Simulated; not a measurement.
A 64-atom cell of Na on the Mg site in rock-salt MgO, charge −1, off equilibrium (a step of a relaxation). All values below come from PBE, PAW (plane waves to 420 eV). 2×2×2 shifted k-points, no spin polarisation. The relaxation began from host sites, with small random moves.

```
64
Lattice="8.507 0.000 0.000 0.000 8.507 0.000 0.000 0.000 8.507" Properties=species:S:1:pos:R:3 pbc="T T T"
Na     0.019    -0.002    -0.049
Mg    -0.059     2.132     2.099
Mg     2.087    -0.034     2.121
Mg     2.121     2.086     0.020
O     -0.002    -0.024     2.180
O     -0.014     2.214    -0.003
O      2.164     0.021    -0.001
O      2.139     2.125     2.084
Mg    -0.008     0.001     4.245
Mg    -0.010     2.099     6.386
Mg     2.097    -0.003     6.374
Mg     2.116     2.123     4.236
O     -0.011    -0.002     6.353
O     -0.004     2.132     4.258
O      2.127     0.005     4.267
O      2.141     2.127     6.386
Mg    -0.010     4.249    -0.012
Mg     0.027     6.391     2.092
Mg     2.124     4.253     2.126
Mg     2.138     6.372    -0.011
O     -0.005     4.272     2.133
O     -0.030     6.296    -0.011
O      2.131     4.269    -0.006
O      2.118     6.408     2.152
Mg    -0.006     4.250     4.253
Mg     0.021     6.407     6.399
Mg     2.113     4.241     6.386
Mg     2.119     6.386     4.263
O     -0.001     4.252     6.367
O     -0.002     6.372     4.274
O      2.132     4.246     4.243
O      2.138     6.388     6.350
Mg     4.258    -0.003    -0.006
Mg     4.235     2.114     2.121
Mg     6.409    -0.006     2.126
Mg     6.383     2.132    -0.019
O      4.252     0.004     2.141
O      4.275     2.134    -0.004
O      6.329    -0.010    -0.004
O      6.398     2.122     2.131
Mg     4.250     0.001     4.253
Mg     4.270     2.122     6.380
Mg     6.408    -0.039     6.396
Mg     6.370     2.118     4.267
O      4.264     0.003     6.367
O      4.257     2.127     4.252
O      6.376     0.001     4.228
O      6.368     2.163     6.387
Mg     4.251     4.254    -0.005
Mg     4.272     6.390     2.122
Mg     6.380     4.253     2.118
Mg     6.401     6.374    -0.014
O      4.247     4.247     2.127
O      4.232     6.372    -0.003
O      6.369     4.270     0.006
O      6.347     6.378     2.121
Mg     4.247     4.250     4.248
Mg     4.253     6.379     6.376
Mg     6.382     4.253     6.378
Mg     6.377     6.374     4.246
O      4.248     4.258     6.379
O      4.253     6.378     4.245
O      6.377     4.255     4.253
O      6.333     6.373     6.394
```

Task: Which atoms (counted from 1) feel the largest forces, and how much energy is released by the end of this relaxation?

Result: 
```csv
atom,Fx,Fy,Fz,size (eV/Å)
O13,0.01,0.00,-1.47,1.47
O7,1.13,-0.40,-0.08,1.20
O39,-0.84,0.06,-0.01,0.84
O5,0.00,0.18,0.78,0.80
Na1,-0.27,0.05,0.65,0.70
O22,0.41,-0.54,-0.03,0.68
```
Relaxation lowers the energy by 0.35 eV.
